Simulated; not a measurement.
**Effect of x(Zr) = 0.5, 12 atoms, I4_1/amd on HfO2**

The reference is HfO$_{2}$ in the fluorite structure (space group Fm-3m, No. 225; a = 5.0585 Å).

The other end (x = 1) is ZrO2 in the fluorite structure (space group Fm-3m, No. 225): 10.98 Å³/atom, gap 3.89 eV; this end may not be an ambient phase.

Perturbation: Zr replaces 50.0 % of the Hf, ordered in a cell of 12 atoms (starting symmetry I4_1/amd) and fully relaxed.

Method: r2SCAN (plane waves to 500 eV, PAW, without spin-orbit coupling). Γ-centred 9×9×9 mesh, Fermi–Dirac width 0.05 eV, for the changed cell.

| quantity | base | changed | shift |
|---|---|---|---|
| volume per atom | 10.79 Å³ | 10.88 Å³ | +0.099 Å³ |
| density | 10.80 g/cm³ | 8.48 g/cm³ | -2.32 g/cm³ |
| band gap | 4.30 eV | 4.02 eV | -0.28 eV |
| gap character (in this cell's own zone, which can be folded) | – | direct at Γ | – |
| valence-band top at Γ (three highest levels, from the VBM) | – | 0.00, -0.24, -0.25 eV | – |
| mixing energy | – | 0 meV/atom | – |
| deviation of the volume from the linear (Vegard-type) interpolation | – | 0.0 % | – |
| bowing parameter b of this ordering, from Eg = [1−x] Eg[0] + x Eg[1] − b x [1−x] | – | 0.3 eV | – |
| mean first-shell distances | – | Hf–O 2.192 Å (end compound 2.190 Å), Zr–O 2.202 Å (end compound 2.204 Å) | – |

Cost of the whole job for the changed cell (relaxation, final SCF and bands): around 8 core-minutes (rough).

Each cell is one ordered arrangement of few atoms, which overstates ordering effects compared with a random alloy. With Hf present, leaving out spin-orbit coupling can change the band edges. Stability against distortions was not tested. This is not the structure that HfO2 has at room temperature and ambient pressure. This is not the structure that ZrO2 has at room temperature and ambient pressure. Labels are those of the standard path for the cell's own space group.

The program is a quantum-chemistry and plane-wave code.
